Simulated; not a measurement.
Functionals against measurement: surface energy of metals

Free metal films of 6 to 12 layers, the program with plane waves and PAW, every level on PBE's geometry and lattice, which need not be the other levels' own. Rows are drawn from all finished films of six layers or more (the thickest of each face) that have a tabulated value. Left out, none for its agreement: films that rebonded or whose moments differ widely between levels, and measured values marked doubtful, as of a reconstructing face or not released for this set; the computed means hold 1×1 faces, also those that reconstruct in nature (Au, Pt, Ir; W and Mo (100)). Measured values are averages over faces, mostly estimated from liquid surface tensions; computed ones are static means over the low-index faces named. No spin-orbit coupling.

```tsv
surface	LDA (J/m²)	PBEsol (J/m²)	PBE (J/m²)	r2SCAN (J/m²)	measured (J/m²)
Nb (bcc), mean of (100), (110)	2.52	2.44	…	2.32	2.70
Rh (fcc), mean of (110), (100), (111)	2.87	2.69	2.28	2.50	2.70
Pt (fcc), mean of (110), (111), (100)	2.37	2.18	1.77	1.99	…
Pd (fcc), mean of (100), (110), (111)	2.08	1.88	…	1.71	2.00
Ca (fcc), mean of (111), (100), (110)	0.54	0.53	0.49	0.53	0.50
Al (fcc), mean of (111), (110), (100)	1.10	1.08	0.93	1.05	1.14
Zr (hcp), mean of (0001)	1.78	1.75	1.61	1.77	1.91
```

What belongs in the gaps?


- Nb (bcc), mean of (100), (110), PBE (J/m²): 2.20
- Pt (fcc), mean of (110), (111), (100), measured (J/m²): 2.49
- Pd (fcc), mean of (100), (110), (111), PBE (J/m²): 1.50

Measured values as tabulated in Abhirup Patra, Jefferson E. Bates, Jianwei Sun et al., Proceedings of the National Academy of Sciences (2017), arXiv:1702.08515 (after Tyson and Miller, Surface Science 62 (1977)); Abhirup Patra, Jefferson E. Bates, Jianwei Sun et al., Proceedings of the National Academy of Sciences (2017), arXiv:1702.08515 (after de Boer et al., Cohesion in Metals (1988)); Hemanta Bhattarai, Kathie E. Newman, J. Daniel Gezelter, Physical review. B./Physical review. B (2019), arXiv:1904.00263 (after as compiled by Vitos, Ruban, Skriver, Kollár, Surf. Sci. 411, 186 (1998)); I. Galanakis, N. Papanikolaou, P.H. Dederichs, Surface Science (2002), arXiv:cond-mat/0110236 (after W.R. Tyson and W.A. Miller, Surf. Sci. **62** (1977) 267.); Vázquez-Parga, Fernández-Martínez, Viñes, J. Chem. Theory Comput. (2023), doi:10.1021/acs.jctc.3c00612, Supporting Information (CC BY) (after as cited: Mills and Su, Int. Mater. Rev. 51, 329 (2006)).
